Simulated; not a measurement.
The reference is AgRhO₂ (space group R-3m, No. 166; a = 3.053 Å, c = 18.577 Å (hexagonal axes); a cell from a computed database, its experimental status unchecked).

Levels (PAW): PBEsol (420 eV, without spin-orbit coupling); HSE06 (420 eV, no spin-orbit coupling).

The geometry is relaxed with PBEsol.

| Quantity | Value |
|---|---|
| PBEsol lowest conduction level above the VBM at special points | Γ 1.37 eV; F 2.08 eV; T 2.09 eV |

Task: What does HSE06 give at this geometry for the lowest conduction level above the VBM at special points?

Result: The lowest conduction level above the VBM at special points becomes Γ 2.80 eV; F 3.87 eV; T 3.77 eV (PBEsol: Γ 1.37 eV; F 2.08 eV; T 2.09 eV).

Single points use the geometry relaxed with PBEsol. The hybrid gap comes from the SCF mesh plus the semilocal run's edge points and a few special points and is an upper bound. The levels and masses belong to the bands next to the band gap. Whether these cells are dynamically stable was not tested.
